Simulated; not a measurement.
The starting structures come from a database of crystals and need not be the phases stable at ambient conditions.

Data:

```
B
1.0
    4.89839     0.00000     0.00000
   -2.44920     4.24213     0.00000
    2.44920     1.41404     4.17472
B
12
Cartesian
  2.44920   2.41994   2.81472
  2.44919   3.23624   1.36000
  4.02726   5.15323   2.81472
  0.87113   0.50295   1.36000
  0.87113   5.15323   2.81472
  4.02726   0.50295   1.36000
  0.00000   1.66552   0.30375
  4.89839   3.99066   3.87097
  1.00681   3.40937   0.30375
  3.89157   2.24680   3.87097
 -1.00682   3.40937   0.30375
  5.90521   2.24680   3.87097
```

Space group of this cell: R-3m. The cell is taken as given.

All values below come from r2SCAN (plane waves, PAW).

The current runs along the normal of the first two printed vectors; no spin-orbit coupling. Scaled by the factor s: the length along the current (ions clamped). The meshes follow the cell: 10×10×10 and 12×12 across at s = 0.97, 8×8×8 and 12×12 across at s = 1.00, 8×8×8 and 12×12 across at s = 1.03.

```json
[
 {"s": "0.97", "mean pressure (GPa)": "7.8", "slowest mid-gap decay constant κ (1/Å)": "?"},
 {"s": "1.00", "mean pressure (GPa)": "-0.2", "slowest mid-gap decay constant κ (1/Å)": "0.240"},
 {"s": "1.03", "mean pressure (GPa)": "-6.9", "slowest mid-gap decay constant κ (1/Å)": "0.221"}
]
```

Task: Take the slope of the slowest mid-gap decay constant κ against ln s from the two given rows, extrapolate to s = 0.97, and say what the run there gives.

Result: Slope = (0.221 − 0.240) / ln 1.03 = -0.643 1/Å. The line gives 0.240 + (-0.643) × ln 0.97 = 0.260 1/Å. The run gives 0.255 1/Å, 0.005 1/Å under the line, 23 % of the predicted step.
